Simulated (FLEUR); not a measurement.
Input and output of a self-consistent single point for Cu (Fm-3m, 1 atom in the cell) (FLEUR).

Method: FLEUR with PBE, all-electron FLAPW (FLEUR), scalar-relativistic valence.

The change in words: lattice scaled by 0.98. Reference geometry:
```xyz
1
Lattice="0.0000 1.8066 1.8066 1.8066 0.0000 1.8066 1.8066 1.8066 0.0000" Properties=species:S:1:pos:R:3 pbc="T T T"
Cu     0.0000     0.0000     0.0000
```

Reference input (self-consistent single point, DFT, PBE, all-electron FLAPW (FLEUR), scalar-relativistic valence): Kmax = 3.6 1/bohr; GmaxXC = 14.4 1/bohr; xcFunctional = pbe; jspins = 1; l_soc = F; mode = hist; fermiSmearingEnergy = 0.00499791 Htr; mesh (inpgen div1-3) = 16 16 16; inpgen gamma flag = true; Gmax = 14.4 1/bohr; numbands = 0; maxIterBroyd = 15. This run's input differs from it in these lines:

```diff
@@ -3,5 +3,5 @@
 &input film=f /
-0.0000000000 3.4139829962 3.4139829962
-3.4139829962 0.0000000000 3.4139829962
-3.4139829962 3.4139829962 0.0000000000
+-0.0000000000 3.3457034119 3.3457034119
+3.3457034119 0.0000000000 3.3457034119
+3.3457034119 3.3457034119 0.0000000000
 1.0
@@ -42,5 +42,5 @@
          <bravaisMatrix>
-            <row-1>    0.0000000000000000     3.4139829962000001     3.4139829962000001</row-1>
-            <row-2>    3.4139829962000001     0.0000000000000000     3.4139829962000001</row-2>
-            <row-3>    3.4139829962000001     3.4139829962000001     0.0000000000000000</row-3>
+            <row-1>    0.0000000000000000     3.3457034119000002     3.3457034119000002</row-1>
+            <row-2>    3.3457034119000002     0.0000000000000000     3.3457034119000002</row-2>
+            <row-3>    3.3457034119000002     3.3457034119000002     0.0000000000000000</row-3>
          </bravaisMatrix>
```

Output, abridged:

```
 Iteration:     1   Distance:      41.74459937 me/bohr^3
 Iteration:     2   Distance:      31.18302327 me/bohr^3
 Iteration:     3   Distance:       8.55467768 me/bohr^3
 Iteration:     4   Distance:       7.40527467 me/bohr^3
 Iteration:     5   Distance:       1.21602273 me/bohr^3
   [... 5 lines left out ...]
 Iteration:    11   Distance:       0.00327847 me/bohr^3
 Iteration:    12   Distance:       0.00003034 me/bohr^3
 Iteration:    13   Distance:       0.00002173 me/bohr^3
 Iteration:    14   Distance:       0.00000031 me/bohr^3
 Run finished successfully
 Stop message:
   Structural relaxation: Done

[file out, last iteration]
             iter=     15
[...]
          total density-effective poten   -2.6289076615E+03
          total charge density-energy d   -6.7649559247E+01
 Updated energy parameters for spin:           1
[...]
 fermi energy and band-weighting factors:
    1.308057

[...]
FERMIE:
          first approx. to ef    (T=0)  :   0.339600 htr   (energy of the highest occ. eigenvalue)
          number of occ. states  (T=0)  :        806
          first approx. to seigv (T=0)  :   2.440675 htr
          sum of weights of occ. states :   5.504150
          sum of semicore charge        :   0.000000 e
FERHIS:  Fermi-Energy by histogram:
          bandgap                     :   0.002984 htr
   [... lines left out ...]
          charge neutrality (T=0)     :   0.008301    (zero if the highest occ. eigenvalue is "entirely" occupied)
     EF_NEWTON:  Adjust Fermi-Energy by Newton-Method.
 Direct bandgap for spin            1 :    6.6215683990574092E-002  Htr
   [... lines left out ...]
 ---->    (input%tkb*entropy) TS=              0.0006584023 htr
 ---->    free energy=                     -1655.0322526155 htr
      extrapolation for T->0
 ---->    total electron energy=           -1655.0319234144 htr
 ***** TOTAL FORCES ON ATOMS *****
 TOTAL FORCE FOR ATOM TYPE=  1  X=  0.000   Y=  0.000   Z=  0.000
                       FX_TOT= 0.000000 FY_TOT= 0.000000 FZ_TOT= 0.000000
 Structural relaxation: Done
```

The run converged in 14 iterations. FLEUR gives forces in its relaxation mode, with a further iteration, so its stop message speaks of a relaxation. 

The starting cell comes from a database of computed structures (which also holds hypothetical and non-ambient phases and stackings), without a prior relaxation at this level. Its lattice was rescaled by a random factor within 2.5 % of one. For this run, on top of that: lattice scaled by 0.98. Spin polarisation is off. Values depend on the basis (sphere radii, cutoffs, local orbitals), which need not be converged. The log's line on a gap gives a spacing of levels on this mesh, which the program prints for metals too.

These are the values that this program gave, and no reference: the default basis lacks the next d shell.
